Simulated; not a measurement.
**SbSI: pressure series**

Start from SbSI (space group Pnma, No. 62; a = 8.461 Å, b = 4.036 Å, c = 10.185 Å).

Cell and atoms are relaxed at each pressure.

Level of theory: PBEsol/PAW, spin-orbit coupling left out.

Notes on the quantities. band gap:  (an upper bound: an edge found on the path is not a true extremum); enthalpy: H = E + PV relative to the base's energy.

| change | band gap | width of the top valence band | enthalpy |
|---|---|---|---|
| base | 1.55 eV | 0.94 eV | – |
| P = 0.3 GPa | 1.54 eV | 0.94 eV | +0.05 eV/atom |
| P = 0.7 GPa | 1.53 eV | 0.94 eV | +0.12 eV/atom |
| P = 1.5 GPa | 1.46 eV | 0.99 eV | +0.26 eV/atom |
| P = 3 GPa | 1.32 eV | 1.08 eV | +0.51 eV/atom |
| P = 5 GPa | 1.19 eV | 1.12 eV | +0.83 eV/atom |
| P = 7.5 GPa | 1.11 eV | 1.17 eV | +1.21 eV/atom |
| P = 10 GPa | 1.09 eV | 1.17 eV | +1.57 eV/atom |

Spin-orbit coupling is missing from the scalar runs, and it is large for I and Sb. Relaxations keep the symmetry of their start, so a distortion to a lower symmetry or another phase is not found.
